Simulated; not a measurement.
Start of a relaxation of (GaAs)5/(InP)9 zinc blende (001) superlattice on Ge:

```xyz
28
Lattice="4.0777 0.0000 0.0000 0.0000 4.0777 0.0000 0.0000 0.0000 41.7396" Properties=species:S:1:pos:R:3 pbc="T T T"
Ga     0.0000     0.0000     0.0000
As     2.0388     0.0000     1.4334
Ga     2.0388     2.0388     2.8668
As     0.0000     2.0388     4.3003
Ga     0.0000     0.0000     5.7337
As     2.0388     0.0000     7.1671
Ga     2.0388     2.0388     8.6005
As     0.0000     2.0388    10.0339
Ga     0.0000     0.0000    11.4674
As     2.0388     0.0000    12.9008
In     2.0388     2.0388    14.3788
P      0.0000     2.0388    15.9013
In     0.0000     0.0000    17.4238
P      2.0388     0.0000    18.9463
In     2.0388     2.0388    20.4688
P      0.0000     2.0388    21.9914
In     0.0000     0.0000    23.5139
P      2.0388     0.0000    25.0364
In     2.0388     2.0388    26.5589
P      0.0000     2.0388    28.0815
In     0.0000     0.0000    29.6040
P      2.0388     0.0000    31.1265
In     2.0388     2.0388    32.6490
P      0.0000     2.0388    34.1716
In     0.0000     0.0000    35.6941
P      2.0388     0.0000    37.2166
In     2.0388     2.0388    38.7391
P      0.0000     2.0388    40.2617
```

Level of theory: PBE (plane waves to 420 eV, PAW). Spin–orbit coupling is left out. Its k-point mesh 8×8×1, Fermi–Dirac width 0.01 eV.

Held fixed: cell quantities a, b, angles; free forces relaxed under 0.02 eV/Å.

Q: What does it relax into, and how much energy is released?

A: The energy falls by 0.208 eV, and the end has space group Pmm2, which the start had and the run cannot lower.

```xyz
28
Lattice="4.0777 0.0000 0.0000 0.0000 4.0777 0.0000 0.0000 0.0000 42.0243" Properties=species:S:1:pos:R:3 pbc="T T T"
Ga     0.0000     0.0000    -0.0496
As     2.0388     0.0000     1.3807
Ga     2.0388     2.0388     2.8090
As     0.0000     2.0388     4.2404
Ga     0.0000     0.0000     5.6717
As     2.0388     0.0000     7.1026
Ga     2.0388     2.0388     8.5345
As     0.0000     2.0388     9.9657
Ga     0.0000     0.0000    11.4002
As     2.0388     0.0000    12.8161
In     2.0388     2.0388    14.4781
P      0.0000     2.0388    16.0174
In     0.0000     0.0000    17.5596
P      2.0388     0.0000    19.0990
In     2.0388     2.0388    20.6389
P      0.0000     2.0388    22.1782
In     0.0000     0.0000    23.7179
P      2.0388     0.0000    25.2570
In     2.0388     2.0388    26.7967
P      0.0000     2.0388    28.3357
In     0.0000     0.0000    29.8752
P      2.0388     0.0000    31.4142
In     2.0388     2.0388    32.9537
P      0.0000     2.0388    34.4928
In     0.0000     0.0000    36.0323
P      2.0388     0.0000    37.5716
In     2.0388     2.0388    39.1099
P      0.0000     2.0388    40.6622
```
